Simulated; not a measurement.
A self-consistent single point of the (001) slab of InSe (cut from a parent of space group no. 194; 8 atoms in the cell) with the program.

Method: PBE (plane waves, PAW).

The change in words: vacuum of 6 angstrom (first run: 14 Å); efield.axis: default → 3; efield.dipole_correction: default → true. Reference geometry:
```
CELL_PARAMETERS angstrom
      4.06194     0.00000     0.00000
     -2.03097     3.51774     0.00000
      0.00000     0.00000    28.10639
ATOMIC_POSITIONS crystal
  In 0.33333 0.66667 0.39425
  In 0.66667 0.33333 0.60576
  In 0.66667 0.33333 0.70584
  In 0.33333 0.66667 0.29416
  Se 0.33333 0.66667 0.56065
  Se 0.66667 0.33333 0.43935
  Se 0.66667 0.33333 0.24905
  Se 0.33333 0.66667 0.75095
```

Reference input (self-consistent single point, DFT, PBE, plane waves, default PAW files): basis.ecutwfc = 420 eV; kpoints.mp_grid.grid = 6 6 1; hamiltonian.xc = pbe; hamiltonian.pseudopotentials = {kind: paw} (the program's default PAW files); scf.occupations.method = fermi_dirac; scf.occupations.width = 0.01 eV. This run's input differs from it in these lines:

Input:
```diff
@@ -5,12 +5,12 @@
     - [-2.03096900, 3.51774200, 0.00000000]
-    - [0.00000000, 0.00000000, 28.10639000]
+    - [0.00000000, 0.00000000, 20.10637200]
   atoms:
-    - { symbol: In, position: [0.33333300, 0.66666700, 0.39424500] }
-    - { symbol: In, position: [0.66666700, 0.33333300, 0.60575500] }
-    - { symbol: In, position: [0.66666700, 0.33333300, 0.70583900] }
-    - { symbol: In, position: [0.33333300, 0.66666700, 0.29416100] }
-    - { symbol: Se, position: [0.33333300, 0.66666700, 0.56064900] }
-    - { symbol: Se, position: [0.66666700, 0.33333300, 0.43935100] }
-    - { symbol: Se, position: [0.66666700, 0.33333300, 0.24905400] }
-    - { symbol: Se, position: [0.33333300, 0.66666700, 0.75094600] }
+    - { symbol: In, position: [0.33333300, 0.66666700, 0.35216700] }
+    - { symbol: In, position: [0.66666700, 0.33333300, 0.64783300] }
+    - { symbol: In, position: [0.66666700, 0.33333300, 0.78773900] }
+    - { symbol: In, position: [0.33333300, 0.66666700, 0.21226100] }
+    - { symbol: Se, position: [0.33333300, 0.66666700, 0.58478000] }
+    - { symbol: Se, position: [0.66666700, 0.33333300, 0.41522000] }
+    - { symbol: Se, position: [0.66666700, 0.33333300, 0.14920600] }
+    - { symbol: Se, position: [0.33333300, 0.66666700, 0.85079400] }
 basis:
@@ -22,2 +22,5 @@
   pseudopotentials: { kind: paw }
+efield:
+  axis: 3
+  dipole_correction: true
 scf:
@@ -27,3 +30,2 @@
   eigenvalues: true
-  stress: true
```

Output (repeated stretches shortened):

```
SCF iter   1: F=—  HF=-44271.870016 eV  |F-HF|=—  |Δ(HF+E_count)|=         —  Δρ=1.83e-3  dr2=5.11e-2  ethr=1.77e-3  p=0.000 e·Å  D=1.19e-13 V/Å  ΔV_dip=-0.00 eV  dr2_dipole=9.20e-8  V_vac-E_F(+/−)=4.25/4.62 eV  ⟨swp⟩=6.4  Hψ=1953  notcnv=0
all-band conjugate gradients solve this SCF's bands
efield: sawtooth ramp at fractional position 0.9500 (placed from the atoms, in the widest stretch of the axis that holds none …
   [... lines left out ...]
WARN: efield: at this solve's end the planar-averaged density reaches 7.58e-2 e/Å³ inside the ramp window [0.9003, 0.0997] (bound 1e-5 e/Å³) …
SCF 1 converged in 9 iterations: F = -44271.862955 eV  dr2 = 1.03e-8
Free energy (F): -44271.862955 eV
Internal energy: -44271.862955 eV  (E = F + TS)
E sigma→0 (E₀):  -44271.862955 eV
Fermi energy:    5.000357 eV
Dipole field:    D = 0.000070 V/Å  (p = 0.000111 e·Å, saw-weighted, corrected)
Work function:   Φ+ = withheld (plateau slope 6.8e0 eV/Å)   Φ− = withheld (plateau slope 3.9e0 eV/Å)
Levels:          The Fermi level and band energies are counted from a zero that moves with the ramp; work functions are not
Vacuum region:   at the solve's end the planar-averaged density reaches 7.58e-2 e/Å³ inside the ramp window [0.9003, 0.0997] (bound 1e-5 e/Å³)
--- Forces (eV/Å), atoms counted from 1 ---
  atom   1  In     0.00000000     0.00000000    -0.07209197
  atom   2  In    -0.00000000    -0.00000000     0.07212837
  atom   3  In    -0.00000000     0.00000000    -0.06146760
  atom   4  In     0.00000000     0.00000000     0.06149238
  atom   5  Se     0.00000000     0.00000000    -0.08672924
  atom   6  Se    -0.00000000    -0.00000000     0.08669051
  atom   7  Se    -0.00000000    -0.00000000    -0.12049735
  atom   8  Se     0.00000000     0.00000000     0.12042644
```

The run converged in 9 iterations. Against the reference run the free energy is nearly the same (within 1 meV/atom), the largest force moves little (0.119 to 0.120 eV/Å) and the gap on the mesh goes from 1.083 to 1.013 eV.

The starting cell comes from a database of computed structures (which also holds hypothetical and non-ambient phases and stackings), without a prior relaxation at this level. The slab is cut from that crystal, and its faces are unrelaxed. Its lattice was rescaled by up to half a per cent. Spin polarisation is off, though cut faces can carry moments; a gap of a slab can lie between surface states.
